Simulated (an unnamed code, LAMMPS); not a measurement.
## Si well of 21 atomic layers along [001] in random Si0.7Ge0.3, 5 % Ge through the well

Cell 16.67 × 16.67 × 66.03 Å, Si697Ge167, 864 atoms. Prepared with Tersoff's 1989 multicomponent potential (SiCGe.tersoff) (LAMMPS): minimisation of the positions in this fixed cell, which is under tension with that potential (pressure −3.1 GPa). 

The positions were relaxed on in the same fixed cell with PBE, support functions at accuracy medium on the grid of 370 eV in the unnamed code. Basis: localised support functions (accuracy medium) on a full density matrix. k-points: zone centre alone; occupations: Fermi-Dirac, 0.010 eV; spin polarisation not allowed. Scalar-relativistic, no spin-orbit coupling.

Task: What does DFT change in the classical positions at this fixed cell?

Result: The energy falls by 0.3 meV an atom over 3 steps; atoms move by 0.011 Å root mean square, 0.03 Å at most.
| quantity | classical minimum | after DFT steps |
|---|---|---|
| 4-fold atoms (%) | 100.0 | 100.0 |
| spread of bond angles (°) | 0.9 | 1.1 |
